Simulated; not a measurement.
## Mo under a change: tensor shear ε_xy = +1.43 %

The reference is Mo in the bcc (W type) structure (space group Im-3m, No. 229; a = 3.161 Å; relaxed with 0.1 eV smearing). Axes: x, y, z lie along the cube axes.

The change: a pure shear with ε_xy = ε_yx = 0.0143, atoms relaxed at fixed cell.

All numbers come from PBE, PAW, 420 eV (no spin-orbit coupling). k-mesh 29×29×29 (Γ-centred); smearing 0.1 eV (Fermi–Dirac).

| quantity | base | changed | shift |
|---|---|---|---|
| space group | Im-3m (No. 229) | Fmmm (No. 69) | – |
| shortest interatomic distance | 5.173 bohr | 5.124 bohr | -0.049 bohr |
| energy relative to the base (free energy F) | 0 meV/atom | +4.0 meV/atom | +4.0 meV/atom |
| band gap | zero | zero | – |
| stress (xx, yy, zz, yz, xz, xy; compression positive) | – | (0.1, 0.1, 0.2, 0.0, 0.0, -2.8) GPa | – |

The cells carry an imposed strain or load. Whether these cells are dynamically stable was not tested. The final runs are not spin-polarised.
